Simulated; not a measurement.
Amorphous Si$_{24}$O$_{30}$C$_{8}$N$_{6}$H$_{6}$, 74 atoms at 2.20 g/cm³, one PBE-relaxed geometry, zone centre. Methods: PBE, scalar-relativistic without spin-orbit coupling; r2SCAN, scalar-relativistic without spin-orbit coupling; HSE06, scalar-relativistic without spin-orbit coupling. Plane waves to 420 eV (r2SCAN 500 eV); exact exchange is cut at the cell's faces. In the spin-polarised cell the level spacing at the Fermi energy can part levels of unlike spin. All three methods end in a broken-symmetry state: local moments of opposite sign cancel to a net moment of zero, with an absolute magnetisation of 1.2 μB (PBE), 1.7 μB (r2SCAN) and 1.8 μB (HSE06) per cell. The stability of these spin states was not checked.

The cell was made by melting and quenching with the CHGNet potential and then relaxed with DFT. O and N atoms were pushed apart under 1.9 Å during the dynamics, to hinder bonds among them. The hot cell started wider than the set density and was brought back towards it in steps. It is the lowest in DFT energy of 2 quenches. It is a model cell: composition and starting density were chosen by hand, and all elements were melted together. No dispersion term was used. Its density started from a set value of 2.20 and ended at 2.20 g/cm³. Cooling (nominally 710 K/ps over its main leg) ran many orders faster than in experiment, which tends to leave more defects and strain. One small periodic cell is one sample of the glass; other quenches scatter about these values. The volume was held where the preparation left it and the shape relaxed, at a PBE pressure of -0.5 GPa (tension). Stress components on the final sampling reach 0.6 GPa. On a 2×2×2 Γ-centred mesh force components of up to 0.13 eV/Å stay, since the relaxation ran on the zone centre alone.

The relaxation ran on the zone centre alone. At PBE the level spacing at the Fermi energy is 0.46 eV on a 2×2×2 Γ-centred mesh, and the spacing at the zone centre alone 0.51 eV.

Problem. What zone-centre spacing does r2SCAN give, roughly?

Solution. 0.76 eV (+0.24 eV against PBE).

Problem. What zone-centre spacing does HSE06 give, roughly?

Solution. 1.24 eV (+0.73 eV against PBE).

The highest filled and the lowest empty state spread over these numbers of atoms (participation numbers): PBE: 11.0 and 10.2; r2SCAN: 9.2 and 10.6; HSE06: 8.4 and 9.9.
